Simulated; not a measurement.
Consider the energy change on adding C to slab B from C (graphite). Reaction: cell B + C (graphite) → cell A. The sign is products less reactants.

Cell A: a slab of composition Ti4Al4C2 built on TiAl (P4/mmm) (101), with 8 atoms on that crystal's sites, 10 atoms, rectangular cell of 2.78 × 4.89 Å (13.6 Å²), symmetry Pm, 9.0 Å thick under 15 Å of vacuum, in-plane vectors held at the crystal's; planes from bottom to top: TiAl × 4 | C2, its two faces unlike (dipole correction applied); foreign atoms: two C a cell, joined with their periodic images into an endless zigzag chain along the short in-plane vector (not separate C2 molecules), the nearest Ti at 2.08 Å; against B it holds C more, on a cell with two atoms a plane; spin state with PBE: run without spin, k-point mesh 16×9×1.
```yaml
crystal:
  lattice:
    - [2.78320, 0.00000, 0.00000]
    - [0.00000, 4.88551, 0.00000]
    - [0.00000, 0.00000, 24.05214]
  atoms:
    - { symbol: Ti, position: [0.50000, 0.24723, 0.32959] }
    - { symbol: Al, position: [0.00000, 0.74351, 0.32303] }
    - { symbol: Ti, position: [0.50000, 0.92563, 0.42221] }
    - { symbol: Al, position: [0.00000, 0.42530, 0.42175] }
    - { symbol: Ti, position: [0.50000, 0.59811, 0.51664] }
    - { symbol: Al, position: [0.00000, 0.09847, 0.51770] }
    - { symbol: Ti, position: [0.50000, 0.28149, 0.61718] }
    - { symbol: Al, position: [0.00000, 0.78496, 0.61096] }
    - { symbol: C, position: [0.00000, 0.44940, 0.68233] }
    - { symbol: C, position: [0.50000, 0.46127, 0.69550] }
```

Cell B: a slab of TiAl (P4/mmm) cut along (101), 9 atoms, rectangular cell of 2.78 × 4.89 Å (13.6 Å²), symmetry Pm, 8.1 Å thick under 16 Å of vacuum, in-plane vectors held at the crystal's; planes from bottom to top: TiAl × 4 | C, its two faces unlike (dipole correction applied); added, foreign or displaced atoms, above the top plane: C bound to 2 Ti at 1.89 Å and 1 Al at 1.94 Å; spin state with PBE: run without spin, k-point mesh 16×9×1.
```yaml
crystal:
  lattice:
    - [2.78320, 0.00000, 0.00000]
    - [0.00000, 4.88551, 0.00000]
    - [0.00000, 0.00000, 24.05214]
  atoms:
    - { symbol: Ti, position: [0.50000, 0.22820, 0.33371] }
    - { symbol: Al, position: [0.00000, 0.72504, 0.32716] }
    - { symbol: Ti, position: [0.50000, 0.90338, 0.42620] }
    - { symbol: Al, position: [0.00000, 0.40325, 0.42667] }
    - { symbol: Ti, position: [0.50000, 0.57825, 0.52189] }
    - { symbol: Al, position: [0.00000, 0.07417, 0.52046] }
    - { symbol: Ti, position: [0.50000, 0.18198, 0.62024] }
    - { symbol: Al, position: [0.00000, 0.69317, 0.62938] }
    - { symbol: C, position: [0.00000, 0.33304, 0.66378] }
```

Reference: C (graphite, P6₃/mmc), 4 atoms in the cell, k-point mesh 18×18×6 on the run's own vectors. Conventional cell: a = 2.465 Å, b = 2.465 Å, c = 6.742 Å, α = 90.00°, β = 90.00°, γ = 120.00°.

Computed with an electronic-structure code (plane waves, PAW), the program's default PAW set, cutoff 420 eV, 500 eV for r2SCAN. The structures are at rest with PBE+D3(BJ), within the held lattices; other levels are single points on them. Neutral cells; Fermi-Dirac smearing of at most 0.10 eV in the solids, energies taken to zero width. The lattices are those relaxed with PBE+D3(BJ) or held as stated, so at other levels the solids can be strained, which adds to the spread. A dispersion term (D3(BJ), or D4 for r2SCAN) was computed beside these levels and is taken off wherever the name lacks it. Static lattices, no vibrational contributions. No structure search was made; lower ones may exist. No correction for cell size. Cell A has symmetry Pm and got no random move, so less symmetric positions, which may lie lower, weren't tried. Cell B has symmetry Pm and got no random move, so less symmetric positions, which may lie lower, weren't tried.

**Question.** Give the value at the level r2SCAN.

**Answer.** -0.42 eV, for cell B + C (graphite) → cell A.

**Question.** How does the value move with the functional?

**Answer.** 
```json
[
 {"Functional": "PBE", "value (eV)": "-0.52", "less r2SCAN": "-0.10"},
 {"Functional": "PBE+D3(BJ)", "value (eV)": "-0.53", "less r2SCAN": "-0.11"},
 {"Functional": "r2SCAN+D4", "value (eV)": "-0.39", "less r2SCAN": "0.03"}
]
```

The levels span 0.14 eV, from PBE+D3(BJ) (-0.53) to r2SCAN+D4 (-0.39).

The program is a code for electronic structure.
